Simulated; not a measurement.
Starting geometry of a relaxation of a model of amorphous Si24O46F4, as a machine-learned potential (CHGNet) left it. It is a model cell: composition and starting density were chosen by hand, and all elements were melted together.

```
F2O23Si12
1.0
   10.43602     0.00000     0.00000
    0.00000    10.43602     0.00000
    0.00000     0.00000    10.43602
Si O F
24 46 4
Cartesian
  7.34052   8.35187   1.34427
  3.07353   5.56444   8.74488
  4.67611   3.22668   7.54971
  7.15931   5.15405   7.23430
  7.48217   4.36122  10.23594
  4.57193   4.90357   0.93416
  8.95757   4.48055   4.95345
  8.72116   5.74384   2.11698
  1.19047   9.01745   5.17801
  0.27348   0.72224   9.43237
  1.09764   0.93969   3.40949
  2.48975   3.10940   1.72841
  0.93582   7.42539   2.64091
  9.19797   9.72305   6.89936
  8.77238   1.45228   4.81189
  6.70717   9.81210   3.75263
  5.01172  10.12202   1.39519
  1.85284   9.66763   1.00615
  1.87184   3.07057   9.12807
  3.09406   5.47997   3.22456
  6.42401   8.17036   6.40849
  3.36341   8.33865   7.19217
  8.49366  10.12396   9.81338
  6.31100   1.59605   9.70574
  5.82017   8.76334   0.89714
  6.08454   4.87837   0.44011
  8.53827   5.19909   6.32858
  7.15875   0.27356   9.18570
  9.17186   0.75777   6.24390
  8.35401   8.69017   0.08644
  7.41773   0.67998   4.37617
  0.03074   8.90684   6.34303
  4.96083   8.61680   6.99504
  3.20870   2.59452   8.42601
  1.61034   0.10658   4.72857
  4.16570   4.79590   7.84898
  2.52151   8.29612   5.78498
  1.42047   8.12052   1.23335
 10.18901   6.42600   2.20252
  0.43207   8.38107   3.87002
  9.48629   0.77045   0.10037
  7.68701   5.11880   8.80747
  5.33066  10.28066   2.99966
  2.20794   2.04102   2.93971
 10.01943   1.44699   3.75600
  3.62427   5.68329  10.29074
  1.46933  10.22876   9.95596
  8.38271   2.97947   5.03799
  6.18365   3.92905   6.91702
  4.04992   3.36269   1.26761
  2.04624   4.51552   2.42358
  4.45416   5.71089   2.35833
  1.69025   2.78747   0.34133
  7.39027   2.73198  10.16262
  3.43320   9.88749   1.20840
  5.51757   2.08740   8.43217
  0.94452   0.02294   2.08514
  7.55001   6.83227   1.78894
  6.42720   8.60384   4.82162
  9.65338  10.02428   8.51815
  8.38020   5.13036   3.58164
  2.93093   7.06961   8.11495
  1.66056   4.69216   8.84412
  2.26727   6.84155   3.36401
  0.61948   2.05786   8.61821
  6.53418   6.62210   6.81418
  7.76456   9.29221   2.60915
  5.48582   0.99738   0.55714
  7.78150   8.94778   7.00805
  8.68494   4.69090   0.86978
  0.13099   4.48875   4.87480
  4.25605   2.55024   6.14379
  2.87364   9.67315   7.93408
  3.48881   4.93697   4.67306
```

Computed with PBE, scalar-relativistic without spin-orbit coupling (plane waves to 420 eV, PAW). Sampling: the zone centre alone; Fermi-Dirac width 0.02 eV; no spin polarisation. The cell may change its volume, not its shape.

Neighbours within Si-Si 2.60 Å, Si-O 1.98 Å, Si-F 2.02 Å, O-O 1.58 Å, O-F 1.48 Å, F-F 1.37 Å count as bonded. Two cations that share two anions don't count as bonded, nor two that share one unless they lie closer than Si-Si 2.38 Å.

Question: What does the relaxation do?

Answer: The energy falls by 4 meV/atom in 13 steps, and the largest force component goes from 0.60 to 0.024 eV/Å. The run converged. The volume changes by +1.3 %, to 1151.3 Å³ (the energy change holds a step of up to some meV/atom where a fresh plane-wave basis is taken at the new cell). Stress components of up to 2.3 GPa stay. Mean coordination at one set of cut-offs (metal atoms count anions alone where O, N, F or Cl are present): Si 4.04 to 4.04, O 2.02 to 2.02, F 1.00 to 1.00.

Question: Which 12 atoms move most, and how (Å, apart from the cell's own change and a common shift)?

Answer: 
| atom | dx | dy | dz |
|---|---|---|---|
| F74 | 0.08 | 0.55 | 0.16 |
| O64 | 0.17 | 0.16 | -0.33 |
| O51 | 0.18 | -0.01 | 0.31 |
| F72 | -0.25 | 0.22 | 0.13 |
| O38 | -0.24 | 0.04 | -0.14 |
| O58 | 0.14 | -0.06 | -0.22 |
| O48 | -0.12 | -0.06 | -0.23 |
| O55 | -0.02 | -0.25 | -0.07 |
| O53 | -0.03 | 0.18 | 0.17 |
| O36 | 0.05 | 0.10 | 0.21 |
| O34 | -0.04 | 0.13 | 0.20 |
| Si19 | -0.03 | 0.15 | 0.17 |
